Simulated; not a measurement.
Functionals compared on N on the (111) surface of silicon (2x2 Si adatom at T4; a constructed slab, bottom: 4 H on 4 bottom sites), one in a cell of 52 Å², started at the site 'over Si at depth 1.3 Å', in the program (plane waves, PAW). The structure was relaxed with PBE; the other rows are single points on it, each with its references at the same level. Cutoff 420 eV (500 eV for r2SCAN).

Set-up: 38 atoms, 12.9 Å thick at the start with caps and adatoms under the adsorbate (thin: gaps and levels are the slab's own); mesh 3x3x1; 0.01 eV smearing; dipole correction on; 20 atoms held, the rest relaxed; held to the start's symmetry, so lower structures may exist; spin-polarised, ending with about 1.0 μB a cell; orders that need a larger cell were not tried, no spin-orbit, no U, no dispersion correction. At the end it is bonded to 2 Si. In PBE it is, or lies within 0.03 eV of, the lowest of the starts that converged. These notes are the PBE run's. r2SCAN: The program's check for a lower electronic state was not made. Adsorption energies are against ½ N2(g). A negative adsorption energy means that the adsorbate is more stable on the surface than in its reference.

```
functional  adsorption energy (eV)  gap of the slab on its k-mesh (eV)  highest filled level below the top vacuum level (eV)  magnetic moment of the cell (μB)  rough cost of the single point
----------  ----------------------  ----------------------------------  ----------------------------------------------------  --------------------------------  ------------------------------
PBE                          -0.20                                0.45                                                  5.17                              1.00                               –
RPBE                           ___                                 ___                                                   ___                              1.00          roughly 8 core-minutes
r2SCAN                       -0.50                                0.76                                                  5.33                              1.00    very roughly 14 core-minutes
```

### Question
What belongs in the gaps?

### Answer

- RPBE, adsorption energy (eV): -0.02
- RPBE, gap of the slab on its k-mesh (eV): 0.54
- RPBE, highest filled level below the top vacuum level (eV): 5.12

The program is a quantum-chemistry and plane-wave code.
